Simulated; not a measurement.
We look at the energy of cell A over CoSi2 (Fm-3m) and Si (diamond). Reaction: CoSi2 (Fm-3m) + 16 Si (diamond) → cell A. Negative: the products are lower in energy. The value is per atom of the right-hand side.

Cell A: a periodic stack of composition CoSi18, 2.51 g/cm³, strained in plane, with a, b and their angle held at those of Si (diamond, Fd-3m); spin state with PBE: no moments, k-point mesh 9×9×1.
```
CELL_PARAMETERS angstrom
      3.86787     0.00000     0.00000
     -1.93393     3.34967    -0.00010
      0.00000     2.23224    28.77733
ATOMIC_POSITIONS crystal
  Si 0.00142 0.00284 0.99562
  Si 0.32573 0.65147 0.02270
  Si 0.29829 0.59659 0.10502
  Si 0.62250 0.24500 0.13241
  Si 0.59507 0.19014 0.21472
  Si 0.91928 0.83857 0.24211
  Si 0.89185 0.78371 0.32443
  Si 0.21605 0.43210 0.35185
  Si 0.18861 0.37721 0.43418
  Si 0.51280 0.02560 0.46160
  Si 0.48537 0.97075 0.54392
  Si 0.80959 0.61918 0.57131
  Si 0.78215 0.56431 0.65363
  Si 0.10636 0.21273 0.68101
  Si 0.07892 0.15785 0.76333
  Si 0.40323 0.80647 0.79041
  Si 0.37559 0.75118 0.87324
  Co 0.70233 0.40466 0.89302
  Si 0.02907 0.05814 0.91279
```

Reference: CoSi2 (Fm-3m), 3 atoms in the cell; spin state with PBE: no moments, k-point mesh 12×12×12 on the run's own vectors. Conventional cell: a = b = c = 5.360 Å, α = β = γ = 90.00°.

Reference: Si (diamond, Fd-3m), 2 atoms in the cell, a perfect crystal on lattice vectors that match the other cells', k-point mesh 9×9×9 on the run's own vectors.

Plane-wave PAW calculations with the program, its default PAW set, cutoff 420 eV. The structures are at rest with PBE, within the held lattices. Neutral cells; Fermi-Dirac smearing of at most 0.05 eV in the solids, energies taken to zero width. A dispersion term (D3(BJ), or D4 for r2SCAN) was computed beside these levels and is taken off wherever the name lacks it. Nuclei at rest; no vibrational terms. Cells are local rest points, mostly with their start's symmetry. Values are for these cell sizes.

What is the computed value (PBE)?

77 meV/atom, for CoSi2 (Fm-3m) + 16 Si (diamond) → cell A.
